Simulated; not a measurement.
## A computed series for Se: carrier doping

Take Se (space group P3_121, No. 152; a = 4.535 Å, c = 5.041 Å; made of chains) as the base.

Carriers are added at fixed cell with a uniform background, and the atoms are relaxed anew at each doping, so the gaps include their shifts (the free coordinate x of Se goes from 0.218 undoped to 0.244 at 1.0×10^22 cm⁻³ electrons); the Fermi–Dirac width is that of 300 K.

Method: plane-wave PAW DFT at the PBE level (unnamed code 420 eV), scalar-relativistic without spin-orbit coupling.

Notes on the quantities. Fermi level from band edge: Fermi level relative to the doped band's edge (positive inside the band; to 0.05 eV).

```tsv
case	gap between the host's bands	Fermi level from band edge	gap character
undoped	1.04 eV	–	indirect, L → H
electrons 1.5×10^21 cm⁻³	1.06 eV	+0.40 eV	indirect, L → H
electrons 3.0×10^21 cm⁻³	1.06 eV	+0.40 eV	indirect, L → H
electrons 5.0×10^21 cm⁻³	1.06 eV	+0.45 eV	indirect, L → H
electrons 1.0×10^22 cm⁻³	0.56 eV	+0.70 eV	indirect, L → A
holes 1.5×10^21 cm⁻³	1.06 eV	+0.15 eV	indirect, L → H
holes 3.0×10^21 cm⁻³	1.07 eV	+0.25 eV	indirect, L → H
holes 5.0×10^21 cm⁻³	1.08 eV	+0.40 eV	indirect, L → H
holes 1.0×10^22 cm⁻³	1.11 eV	+0.55 eV	indirect, L → H
```

Carriers are added with a uniform compensating background; total energy and stress of such cells depend on the potential's zero and are not compared; many-body gap narrowing is missing at this level. Whether these cells are dynamically stable was not tested. No dispersion term is included, though the crystal is made of layers, chains or molecules, so its spacings can come out too wide.
